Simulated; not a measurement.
Starting geometry of a relaxation of a model of amorphous B10Te40, as a machine-learned potential (CHGNet) left it. It is a model cell: composition and starting density were chosen by hand, and all elements were melted together.

```
BTe4
1.0
   11.81851     0.00000     0.00000
    0.00000    11.81851     0.00000
    0.00000     0.00000    11.81851
B Te
10 40
Direct
  0.14385   0.81122   0.03474
  0.73424   0.44842   0.88607
  0.34126   0.12662   0.33942
  0.13734   0.83594   0.46120
  0.18056   0.96071   0.52549
  0.63276   0.55855   0.89959
  0.66300   0.66429   0.00396
  0.77311   0.57579   0.94794
  0.17222   0.69935   0.50066
  0.86934   0.29379   0.26176
  0.83878   0.14218   0.16053
  0.20607   0.46940   0.78678
  0.49656   0.11863   0.24118
  0.19741   0.09238   0.22887
  0.50175   0.56695   0.03633
  0.56337   0.60943   0.73943
  0.64722   0.84109   0.97126
  0.08715   0.11050   0.55958
  0.83810   0.41422   0.74075
  0.02121   0.85051   0.32831
  0.34666   0.59383   0.24351
  0.06253   0.25075   0.88835
  0.20993   0.28645   0.07083
  0.30327   0.88876   0.03772
  0.91802   0.06265   0.80827
  0.79823   0.61270   0.13004
  0.69022   0.28934   0.95443
  0.34528   0.64693   0.47681
  0.33317   0.66409   0.80365
  0.13966   0.65242   0.11514
  0.35399   0.00282   0.48538
  0.83508   0.63045   0.50794
  0.72287   0.40502   0.25825
  0.91291   0.62100   0.84153
  0.55915   0.96824   0.77387
  0.78731   0.93211   0.28496
  0.07031   0.55149   0.48904
  0.68918   0.13057   0.53223
  0.44898   0.21857   0.94399
  0.58099   0.33535   0.57257
  0.35544   0.32543   0.64863
  0.32202   0.29867   0.40200
  0.63479   0.69432   0.41488
  0.99746   0.88912   0.97417
  0.12733   0.81965   0.64746
  0.91239   0.24437   0.43685
  0.33593   0.03897   0.83665
  0.01191   0.38559   0.18879
  0.55491   0.87703   0.26422
  0.78974   0.93464   0.65205
```

The numbers are results of PBE-D3(BJ), scalar-relativistic without spin-orbit coupling, PAW (unnamed code default set, large-core Te) (plane waves to 420 eV), not measurements. Sampling: one k-point at (1/4, 1/4, 1/4); Fermi-Dirac width 0.05 eV; no spin polarisation. The cell may change its volume, not its shape.

Bonds are counted up to B-B 2.02 Å, B-Te 2.56 Å, Te-Te 3.20 Å.

Question: What does the relaxation do?

Answer: The energy falls by 185 meV/atom in 43 steps, and the largest force component goes from 1.72 to 0.029 eV/Å. The calculation finished and met its thresholds. The volume changes by -13.6 %, to 1425.8 Å³ (the energy change holds a step of up to some meV/atom where a fresh plane-wave basis is taken at the new cell). Stress components of up to 0.7 GPa stay. Mean coordination at one set of cut-offs (metal atoms count anions alone where O, N, F or Cl are present): B 4.20 to 4.30, Te 2.35 to 2.83.

Question: Which 12 atoms move most, and how (Å, apart from the cell's own change and a common shift)?

Answer: 
| atom | dx | dy | dz |
|---|---|---|---|
| Te23 | 0.78 | 1.27 | 0.99 |
| Te35 | 1.20 | -0.97 | 0.02 |
| Te43 | -0.77 | -1.27 | 0.01 |
| Te20 | 0.36 | 1.06 | -0.74 |
| Te25 | -0.27 | 0.76 | -0.97 |
| Te38 | -0.97 | -0.44 | -0.50 |
| Te46 | -1.13 | -0.27 | 0.06 |
| Te11 | -0.53 | -0.98 | -0.29 |
| Te29 | 0.06 | 1.07 | -0.24 |
| B10 | -0.50 | -0.87 | -0.20 |
| Te36 | 0.22 | -0.95 | 0.19 |
| Te14 | 0.01 | 0.60 | -0.76 |
